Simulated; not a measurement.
```
CELL_PARAMETERS angstrom
      3.31285     0.00000     0.00000
     -1.65642     2.86901     0.00000
      0.00000     0.00000    24.49000
ATOMIC_POSITIONS crystal
  S  0.66667 0.33333 0.37641
  Ta 0.33333 0.66667 0.44027
  S  0.66667 0.33333 0.50395
  Ga 0.66667 0.33333 0.61754
  N  0.00000 0.00000 0.62165
```

Values marked by level come from PBE+D3(BJ) (plane waves to 420 eV, PAW); PBE (plane waves to 420 eV, PAW); r2SCAN (plane waves to 500 eV, PAW). Geometries and values that name no level are of the first. No spin–orbit coupling; the runs are not spin-polarised. Its k-point mesh 15×15×1, Fermi–Dirac width 0.05 eV. A dipole correction is on.

Name the layers and their stacking, and give its binding and band alignment.

GaN-ML (1×1) on TaS2 (1×1), started at parallel, shifted by (1/3,2/3) (TaS2 trigonal-prismatic (1H); facing Ga atop S, held by symmetry; GaN-ML a predicted or substrate-bound sheet, here free; layers strained to one cell).
* **step of the vacuum level across the stack (top less bottom)**: -0.35 eV
* **in-plane strain of GaN-ML against the same sheet relaxed alone**: +3.3 %
* **interaction energy of the frozen layers**: -36.7 meV/Å²
* **interaction energy without the D3 term at this geometry**: -5.6 meV/Å²
* **interaction energy at r2SCAN, without a dispersion term, at this geometry**: -16.5 meV/Å²
* **spacing and interaction energy when relaxed at plain PBE (a flat surface, so the spacing is loose)**: 3.1 Å and -6.2 meV/Å²
* **work functions of the lower and upper faces**: 5.91 and 5.56 eV
* **electron and hole barriers of GaN-ML, by shifting the isolated sheet's edges rigidly with the potential inside it**: 1.54 and 0.03 eV
* **work function of the free TaS2 face**: 5.91 eV
* **electron barrier by the Schottky–Mott rule, from the layers frozen as in the stack**: 2.40 eV
